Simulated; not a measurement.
The reference is Bi₂Te₃ in the Bi2Te3 type structure (space group R-3m, No. 166; a = 4.387 Å, c = 30.286 Å (hexagonal axes)).

The values are results of PBE-D3(BJ)/PAW, spin-orbit coupling left out, not measurements.

Before the change:

| Item | Result |
|---|---|
| Hole mass | 0.14 mₑ along c, 0.052 mₑ across (at Γ) |
| Band gap | 0.26 eV |
| Valence-band top at Γ | 0.00, -0.90, -0.90 eV |
| Width of the top valence band | 1.60 eV |
| Lattice parameter a | 4.387 Å |

The change: Se takes the place of Te on all its sites, then cell and atoms are relaxed.

Tabulated Pauling electronegativity and covalent radius: Te 2.10, 1.38 Å; Se 2.55, 1.20 Å.

### Question
How does this affect the hole mass?

### Answer
The hole mass goes from 0.14 mₑ along c, 0.052 mₑ across (at Γ) to 0.094 mₑ along c, 0.13 mₑ across (at Γ).

### Question
How does this affect the band gap?

### Answer
The band gap decreases by 0.10 eV to 0.16 eV.

### Question
What does the calculation give for the valence-band top at Γ after the change?

### Answer
The valence-band top at Γ (three highest levels, from the VBM) becomes 0.00, -1.25, -1.25 eV (base: 0.00, -0.90, -0.90 eV).

### Question
Predict the new width of the top valence band.

### Answer
The width of the top valence band falls by 0.17 eV to 1.43 eV.

### Question
Estimate the effect on the lattice parameter a.

### Answer
The lattice parameter a drops by 0.243 Å to 4.144 Å.

Spin-orbit coupling, left out here, inverts the band edges at Γ in both compounds, so these gaps and hole masses, and their changes, needn't hold for the real materials. Masses are band curvatures over ±0.01 Å⁻¹ around the edge. Whether these cells are dynamically stable was not tested. Both compounds are narrow-gap semiconductors in reality too.
